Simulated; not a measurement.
The parent structure is Re in the hcp (Mg type) structure (space group P6_3/mmc, No. 194; a = 2.758 Å, c = 4.463 Å).

The other end (x = 1) is W in the hcp (Mg type) structure (space group P6_3/mmc, No. 194; a model cell, its experimental status unchecked): 16.30 Å³/atom, gap zero; this end may not be an ambient phase.

Level of theory: r2SCAN, PAW, cutoff 500 eV, without spin-orbit coupling.

Before the change:

| Quantity | Result |
|---|---|
| Volume per atom | 14.70 Å³ |

One thing is altered: a fraction x = 0.5 of the Re sites is given to W, ordered in a cell of 8 atoms (starting symmetry Amm2) and fully relaxed.

Tabulated Pauling electronegativity and covalent radius: Re 1.90, 1.51 Å; W 2.36, 1.62 Å.

Starting cell:

```yaml
crystal:
  lattice:
    - [-1.40362, 2.43114, 0.00000]
    - [-4.21086, -2.43114, 4.54272]
    - [4.21086, 2.43114, 4.54272]
  atoms:
    - { symbol: W, position: [0.50000, 0.29167, 0.45833] }
    - { symbol: W, position: [0.00000, 0.04167, 0.70833] }
    - { symbol: Re, position: [0.50000, 0.79167, 0.95833] }
    - { symbol: Re, position: [0.00000, 0.54167, 0.20833] }
    - { symbol: Re, position: [0.00000, 0.95833, 0.29167] }
    - { symbol: W, position: [0.50000, 0.70833, 0.54167] }
    - { symbol: Re, position: [0.00000, 0.45833, 0.79167] }
    - { symbol: W, position: [0.50000, 0.20833, 0.04167] }
```

Question: What happens to the mixing energy and volume per atom?

Answer: The mixing energy amounts to +0.01 eV/atom (to 0.01 eV only: unlike meshes or grids) (against an end that may be hypothetical); the volume per atom rises by 0.79 Å³, from 14.70 Å³ to 15.49 Å³.

Each cell is one ordered arrangement of few atoms, which overstates ordering effects compared with a random alloy. No phonon test of stability was made. All final runs are without spin polarisation. This is not the structure that W has at room temperature and ambient pressure.
